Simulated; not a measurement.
Step 3 of the relaxation of B on the Si site + O vacancy in alpha quartz, charge +1: positions (Å) and forces (eV/Å). All values below come from PBE, PAW (plane waves to 420 eV). Γ-point k-points, no spin polarisation. The relaxation began from host sites, with small random moves.

```
242
Lattice="15.0634 0.0000 0.0000 -7.5317 13.0453 0.0000 0.0000 0.0000 16.5285" Properties=species:S:1:pos:R:3:forces:R:3 pbc="T T T"
B     -1.5099     2.1242     2.0107   -2.3372    0.9628    1.1634
Si     2.3906    -0.0108     3.6851   -0.0556   -0.1952    0.0481
Si     1.4504     2.3113    -0.1150    1.5922    0.7542   -1.9446
O     -1.0353     3.1454     2.8922    0.6132   -0.4326   -0.9248
O      1.4622     1.1432     4.3456   -0.0788   -0.0028    0.0953
O      0.7887     3.6501     4.8244    0.1470   -0.0107   -0.0891
O      3.3358     0.6814     2.5358   -0.1530   -0.0475   -0.1523
O      2.7481     2.5540     0.7428   -0.8343   -0.2007    0.2728
Si    -1.1989     2.0730     7.3439    0.0085    0.0245    0.1366
Si     2.3904    -0.0016     9.1847    0.1010   -0.0322   -0.0736
Si     1.3148     2.2755     5.5208   -0.0312   -0.0455   -0.1101
O     -1.0736     3.2335     8.4823    0.0495    0.0040   -0.0524
O      0.2449     1.7987     6.6439    0.0294   -0.0876   -0.0049
O      1.4421     1.1092     9.8942   -0.0609   -0.0091   -0.0192
O      0.8234     3.6552    10.3173   -0.0422    0.0922   -0.0321
O      3.3357     0.6948     8.0560   -0.0227   -0.0552    0.0011
O      2.7571     2.5436     6.2133   -0.0238    0.0062   -0.0132
Si    -1.2003     2.0690    12.8467   -0.0905   -0.1232   -0.0313
Si     2.4088    -0.0356    14.6811    0.4536   -0.6516   -0.4646
Si     1.3094     2.2755    11.0136   -0.0049   -0.0112    0.0130
O     -1.0707     3.2365    13.9927    0.0352   -0.2349    0.0577
O      0.2419     1.7963    12.1531    0.0701    0.0607    0.0849
O      1.4207     1.1073    15.3895   -0.4808   -0.1123    0.6458
O      0.8542     3.6333    15.8133   -0.6747    0.2188    0.5150
O      3.3346     0.6892    13.5705   -0.1598    0.2721    0.1494
O      2.7478     2.5445    11.7286   -0.0124   -0.0019    0.1052
Si    -3.7110     6.4190     1.8394    0.0294    0.0087   -0.0651
Si    -0.1113     4.3346     3.6646   -0.7300   -0.6958   -0.8421
Si    -1.1999     6.6339     0.0069   -0.1566    0.0278    0.0842
O     -3.5877     7.5880     2.9649    0.0136   -0.0368   -0.0254
O     -2.2691     6.1516     1.1279   -0.0280   -0.0375    0.0650
O     -1.0761     5.4517     4.3534    0.0816   -0.0899   -0.0826
O     -1.6828     8.0020     4.8001    0.0381   -0.0892    0.0219
O      0.8649     5.0173     2.5292   -0.3634   -0.2797    0.2882
O      0.2395     6.8929     0.7090    0.0564   -0.0867   -0.0108
Si    -3.7063     6.4225     7.3432    0.0067   -0.0932    0.0219
Si    -0.1197     4.3509     9.1801   -0.0644   -0.0882    0.0050
Si    -1.1952     6.6202     5.5067   -0.0797   -0.1474   -0.1355
O     -3.5766     7.5859     8.4749   -0.0386   -0.0674   -0.0362
O     -2.2664     6.1414     6.6353   -0.0044    0.0346   -0.0533
O     -1.0770     5.4579     9.8888    0.0398   -0.0542   -0.0218
O     -1.6813     8.0015    10.3127   -0.0145    0.0772   -0.0057
O      0.8274     5.0348     8.0490    0.0426    0.0706   -0.0039
O      0.2440     6.8820     6.2102   -0.0044   -0.0008   -0.0535
Si    -3.7098     6.4224    12.8592   -0.0746    0.0089   -0.0805
Si    -0.1475     4.3652    14.6744   -0.2508    0.2617   -0.5199
Si    -1.2029     6.6221    11.0164    0.0379   -0.0078    0.0445
O     -3.5853     7.5887    13.9897   -0.0377   -0.0348   -0.0012
O     -2.2676     6.1553    12.1570    0.0203   -0.0333    0.0255
O     -1.0768     5.4583    15.3976    0.1029   -0.0112    0.2691
O     -1.6883     8.0049    15.8254    0.0166    0.0419   -0.0572
O      0.8277     5.0302    13.5686    0.1369    0.0256    0.1295
O      0.2417     6.8828    11.7241   -0.0443   -0.0270    0.0339
Si    -6.2214    10.7609     1.8363    0.1384   -0.2622    0.0811
Si    -2.6298     8.6937     3.6713    0.0077    0.0500    0.0554
Si    -3.7061    10.9620     0.0071    0.0792   -0.0711   -0.0029
O     -6.0863    11.9221     2.9605    0.0994    0.4916    0.2414
O     -4.7827    10.4963     1.1275   -0.0124    0.0184   -0.0294
O     -3.5813     9.8096     4.3732   -0.0190   -0.0036    0.0324
O     -4.1905    12.3489     4.7998    0.0166    0.0091    0.0595
O     -1.6800     9.3894     2.5464    0.0003    0.0164   -0.0809
O     -2.2719    11.2409     0.7055    0.0236    0.0713    0.0424
Si    -6.2179    10.7693     7.3470   -0.0780   -0.0438   -0.0463
Si    -2.6272     8.6941     9.1825    0.0291    0.0828   -0.0102
Si    -3.7041    10.9644     5.5140    0.0714    0.0345   -0.0502
O     -6.0894    11.9301     8.4803   -0.0340    0.0379    0.0118
O     -4.7777    10.5051     6.6419    0.0076   -0.0295    0.0068
O     -3.5779     9.8091     9.8863   -0.0515    0.0176    0.0637
O     -4.1896    12.3588    10.3138   -0.0103   -0.0452    0.0630
O     -1.6865     9.3922     8.0538    0.0434   -0.0231   -0.0418
O     -2.2634    11.2461     6.2090    0.0077   -0.0434    0.0245
Si    -6.2188    10.7667    12.8472   -0.0552   -0.2581   -0.2076
Si    -2.6306     8.6971    14.6893    0.1062    0.0176   -0.0751
Si    -3.7081    10.9730    11.0151    0.1368    0.0080   -0.0669
O     -6.0947    11.9293    13.9904   -0.1006    0.1256    0.1176
O     -4.7769    10.5036    12.1515   -0.0483    0.0413    0.0704
O     -3.5773     9.8166    15.3932   -0.0701    0.0378   -0.0198
O     -4.1965    12.3595    15.8314   -0.0880    0.0860    0.1571
O     -1.6775     9.3810    13.5609   -0.0216    0.0307    0.0228
O     -2.2728    11.2439    11.7310   -0.0493    0.0032   -0.0229
Si     3.8552     2.0549     1.8790    0.7966   -0.2313    0.6485
Si     7.4169    -0.0013     3.6767   -0.0110   -0.0773   -0.0709
Si     6.3421     2.2778    -0.0087    0.2879   -0.0358    0.0037
O      3.9517     3.2333     2.9705   -0.1432    0.0537   -0.0213
O      5.2614     1.8070     1.1311   -0.1785    0.0212   -0.1727
O      6.4638     1.1100     4.3767   -0.0972    0.0477   -0.0216
O      5.8505     3.6534     4.8002   -0.0282   -0.0242   -0.0484
O      8.3585     0.6940     2.5431   -0.0051   -0.0690   -0.0128
O      7.7788     2.5419     0.6996   -0.0816   -0.0227    0.0327
Si     3.8287     2.0693     7.3501   -0.0182    0.1152   -0.0226
Si     7.4158     0.0008     9.1808   -0.0496   -0.0569    0.0521
Si     6.3366     2.2723     5.5084    0.0662    0.0478    0.0761
O      3.9529     3.2396     8.4747   -0.0334   -0.0703   -0.0068
O      5.2630     1.8047     6.6357   -0.0195   -0.0539    0.0286
O      6.4545     1.1100     9.8875    0.0348   -0.0562   -0.0425
O      5.8477     3.6560    10.3215   -0.0592    0.0023    0.0085
O      8.3657     0.6939     8.0567   -0.0169   -0.0091   -0.0257
O      7.7753     2.5422     6.2124   -0.0555    0.0196   -0.0558
Si     3.8250     2.0786    12.8503    0.1180   -0.0650   -0.1662
Si     7.4139    -0.0047    14.6915    0.0648   -0.0145   -0.0764
Si     6.3342     2.2702    11.0168    0.0232    0.0548    0.0302
O      3.9506     3.2323    13.9956   -0.1665   -0.0501    0.1189
O      5.2593     1.7955    12.1541    0.0094    0.0192   -0.0003
O      6.4588     1.1087    15.3989   -0.1052    0.0143    0.0342
O      5.8421     3.6547    15.8247   -0.1006    0.0494    0.0018
O      8.3549     0.6927    13.5622   -0.0140   -0.0175    0.0419
O      7.7702     2.5414    11.7273   -0.0663    0.0365   -0.0122
Si     1.3134     6.4243     1.8411    0.1518    0.0879   -0.0289
Si     4.9081     4.3530     3.6771    0.1814    0.1547    0.2095
Si     3.8245     6.6338    -0.0011    0.1241    0.0607    0.0099
O      1.4409     7.5873     2.9662   -0.0421   -0.0567    0.0028
O      2.7516     6.1545     1.1258   -0.0747   -0.0732   -0.0136
O      3.9506     5.4541     4.3827   -0.0556    0.0111   -0.0617
O      3.3350     8.0037     4.8047    0.0626   -0.0160   -0.0069
O      5.8501     5.0366     2.5434   -0.0267    0.0368   -0.1048
O      5.2630     6.8990     0.7067    0.0024   -0.0720    0.0093
Si     1.3180     6.4196     7.3455   -0.1098   -0.0907    0.0049
Si     4.9046     4.3465     9.1861    0.0620    0.0619   -0.0496
Si     3.8241     6.6258     5.5101    0.0808   -0.0448    0.0853
O      1.4415     7.5845     8.4721    0.0228    0.0167    0.0398
O      2.7513     6.1466     6.6346    0.0487   -0.0160    0.0040
O      3.9442     5.4576     9.8853    0.0084   -0.0178    0.0547
O      3.3427     8.0057    10.3152   -0.0674   -0.0229   -0.0160
O      5.8532     5.0397     8.0592   -0.0208    0.0244   -0.0157
O      5.2660     6.8918     6.2129   -0.0711    0.0083   -0.0311
Si     1.3158     6.4277    12.8522    0.0155   -0.0760   -0.0613
Si     4.9065     4.3578    14.6898    0.1492    0.0014   -0.0164
Si     3.8255     6.6208    11.0167   -0.0384    0.0753   -0.0348
O      1.4378     7.5790    13.9904    0.0039    0.0289    0.0874
O      2.7514     6.1450    12.1525    0.0748   -0.0109   -0.0167
O      3.9465     5.4603    15.3961   -0.1040   -0.0058    0.1038
O      3.3418     8.0132    15.8229   -0.0572   -0.0155   -0.0269
O      5.8490     5.0416    13.5643    0.0346    0.0430   -0.1070
O      5.2653     6.8961    11.7205   -0.0068   -0.0548    0.0526
Si    -1.1977    10.7716     1.8396    0.0817   -0.0762    0.0551
Si     2.3966     8.6977     3.6750   -0.0414    0.0679   -0.0139
Si     1.3139    10.9742    -0.0021   -0.0783   -0.0753    0.0394
O     -1.0763    11.9366     2.9694    0.0187    0.0568   -0.0278
O      0.2394    10.5033     1.1289    0.0164    0.0030   -0.0105
O      1.4456     9.8087     4.3789   -0.0188    0.0467    0.0142
O      0.8303    12.3540     4.8014    0.0664   -0.0781    0.0686
O      3.3404     9.3860     2.5385   -0.0029    0.0608    0.0227
O      2.7545    11.2418     0.7006    0.0313    0.0019    0.0409
Si    -1.1944    10.7681     7.3450   -0.0195    0.1191    0.0682
Si     2.3956     8.6953     9.1808   -0.0538    0.0125    0.0741
Si     1.3199    10.9734     5.5125   -0.0774   -0.0043    0.0430
O     -1.0750    11.9383     8.4755    0.0291   -0.0426   -0.0658
O      0.2462    10.4976     6.6435    0.0561    0.0192   -0.0747
O      1.4355     9.8053     9.8828    0.0213   -0.0210    0.0340
O      0.8221    12.3523    10.3182    0.0045    0.0111   -0.0283
O      3.3370     9.3918     8.0540    0.0589   -0.0393   -0.0606
O      2.7574    11.2499     6.2160    0.0303   -0.0334    0.0214
Si    -1.1964    10.7658    12.8527   -0.0212    0.0281    0.0765
Si     2.3893     8.7001    14.6920    0.0889   -0.0196   -0.0497
Si     1.3123    10.9681    11.0156    0.0005    0.0497   -0.0528
O     -1.0773    11.9323    13.9894    0.0103   -0.0479   -0.0216
O      0.2390    10.4968    12.1465    0.0492   -0.0266    0.0255
O      1.4328     9.8071    15.3947   -0.0096    0.0399    0.0377
O      0.8277    12.3557    15.8268   -0.0297    0.0645   -0.0603
O      3.3421     9.3805    13.5613   -0.0451    0.0265    0.0021
O      2.7536    11.2362    11.7212   -0.0736    0.0050    0.0026
Si     8.8468     2.0710     1.8401    0.0865    0.0910   -0.0932
Si    12.4506     0.0137     3.6510    0.7810    0.7618   -0.4937
Si    11.3966     2.2480     0.0317    0.6151    0.5570    0.1908
O      8.9686     3.2404     2.9620    0.0167    0.0092    0.0309
O     10.2915     1.8091     1.1332    0.0488   -0.0976    0.2082
O     11.4938     1.1119     4.3731    0.0461   -0.0470   -0.1399
O     10.8734     3.6546     4.8018   -0.0002    0.0113   -0.0611
O     13.3896     0.8154     2.4639   -0.2679   -0.0442    0.7175
O     12.8878     2.4896     0.7984    0.2947   -0.1979    0.4190
Si     8.8442     2.0741     7.3445    0.0677   -0.0087    0.1037
Si    12.4357     0.0040     9.1846    0.0160   -0.0898   -0.0567
Si    11.3548     2.2742     5.5078    0.1349    0.0203    0.1172
O      8.9676     3.2363     8.4785    0.0151    0.0375   -0.0318
O     10.2843     1.8053     6.6378    0.0102   -0.0333   -0.0245
O     11.4799     1.1084     9.8942    0.0053    0.0623    0.0293
O     10.8660     3.6569    10.3097    0.0196    0.0305    0.0408
O     13.3822     0.6933     8.0512   -0.0488   -0.0476    0.0293
O     12.7990     2.5454     6.2115   -0.1061    0.0056   -0.0974
Si     8.8414     2.0754    12.8574    0.0990   -0.0692    0.0067
Si    12.4345    -0.0097    14.6877   -0.2038    0.1005    0.0324
Si    11.3490     2.2793    11.0193   -0.0086   -0.0843   -0.0955
O      8.9770     3.2368    13.9894    0.0496    0.0567    0.0962
O     10.2802     1.8030    12.1495    0.0145    0.0151    0.0406
O     11.4959     1.1119    15.4047    0.1414    0.0117    0.0310
O     10.8912     3.6392    15.8395    0.2629   -0.2093    0.1215
O     13.3795     0.6938    13.5641    0.1095    0.0068    0.0354
O     12.7960     2.5413    11.7253   -0.1028    0.1033   -0.0439
Si     6.3373     6.4232     1.8382   -0.0013   -0.0126   -0.0354
Si     9.9268     4.3460     3.6731   -0.0481    0.0511    0.0254
Si     8.8473     6.6216    -0.0027    0.0375    0.0119    0.1362
O      6.4593     7.5857     2.9690   -0.0467   -0.0467   -0.0313
O      7.7775     6.1547     1.1360   -0.0083   -0.0174   -0.0481
O      8.9735     5.4544     4.3821   -0.0145    0.0423   -0.0099
O      8.3586     8.0076     4.8070    0.0133   -0.0914   -0.0120
O     10.8758     5.0335     2.5407   -0.0039    0.0015    0.0167
O     10.2895     6.8911     0.7009   -0.0420    0.0039    0.0014
Si     6.3330     6.4230     7.3495    0.0855   -0.0909    0.0455
Si     9.9218     4.3522     9.1774    0.0470   -0.0422   -0.0387
Si     8.8411     6.6215     5.5117    0.0793    0.0386    0.0576
O      6.4580     7.5846     8.4831    0.0090    0.0096   -0.0226
O      7.7748     6.1474     6.6470   -0.0384    0.0293   -0.0383
O      8.9699     5.4659     9.8824    0.0142   -0.0454   -0.0301
O      8.3615     8.0119    10.3173    0.0190   -0.0481    0.0439
O     10.8768     5.0374     8.0493   -0.0460    0.0161    0.0261
O     10.2810     6.8967     6.2194   -0.0279    0.0000   -0.0645
Si     6.3381     6.4229    12.8487    0.0431    0.0488    0.0774
Si     9.9388     4.3399    14.7037    0.0054   -0.1045    0.1313
Si     8.8478     6.6249    11.0146   -0.0418    0.0731    0.0605
O      6.4644     7.5818    13.9908   -0.0134   -0.0223   -0.0664
O      7.7797     6.1524    12.1530   -0.0207   -0.0087   -0.0364
O      8.9760     5.4564    15.3996    0.0769   -0.1449   -0.0267
O      8.3599     8.0070    15.8289    0.0160    0.0151   -0.0564
O     10.8728     5.0411    13.5693    0.0718   -0.0236    0.0266
O     10.2842     6.8958    11.7255    0.0702   -0.0285    0.0531
Si     3.8228    10.7683     1.8329    0.1089   -0.0988   -0.0920
Si     7.4144     8.6931     3.6731    0.0568    0.0452    0.1125
Si     6.3323    10.9677     0.0029    0.0544    0.1802   -0.0060
O      3.9715    11.9406     2.9548    0.1295    0.1391   -0.0677
O      5.2673    10.4957     1.1317   -0.0921   -0.0484    0.0885
O      6.4658     9.8073     4.3777   -0.0590    0.0701   -0.0425
O      5.8664    12.3664     4.7899   -0.0514    0.1144   -0.3744
O      8.3643     9.3852     2.5428   -0.0635   -0.0916   -0.0050
O      7.7760    11.2595     0.7210   -0.3689    0.1179   -0.3703
Si     3.8284    10.7690     7.3486   -0.0470    0.0784   -0.0546
Si     7.4156     8.6953     9.1839   -0.0239    0.0811   -0.0912
Si     6.3348    10.9759     5.5038    0.1169   -0.0455    0.0532
O      3.9546    11.9307     8.4807    0.0477    0.0569    0.0237
O      5.2638    10.4972     6.6324   -0.0006    0.0748   -0.0375
O      6.4569     9.8097     9.8821    0.0573    0.0079    0.0414
O      5.8563    12.3589    10.3128   -0.0058    0.0277    0.0033
O      8.3624     9.3871     8.0504   -0.0484   -0.0327    0.0421
O      7.7780    11.2431     6.2085   -0.0189    0.0196    0.0253
Si     3.8211    10.7645    12.8524    0.0617   -0.0161   -0.0381
Si     7.4213     8.6934    14.6895   -0.0773   -0.0044    0.0678
Si     6.3354    10.9737    11.0129   -0.1026   -0.0216    0.0023
O      3.9478    11.9273    13.9900   -0.0254   -0.0198   -0.0680
O      5.2612    10.5015    12.1456    0.0752    0.0185    0.0079
O      6.4726     9.8120    15.3999    0.0592   -0.0266   -0.0566
O      5.8239    12.3550    15.8359    0.4170   -0.2462    0.1458
O      8.3646     9.3897    13.5596    0.0009    0.0107    0.0338
O      7.7766    11.2477    11.7222   -0.0204    0.0106    0.0391
```

The cell's energy here lies 1.99 eV above the relaxed end, reached after 16 steps.
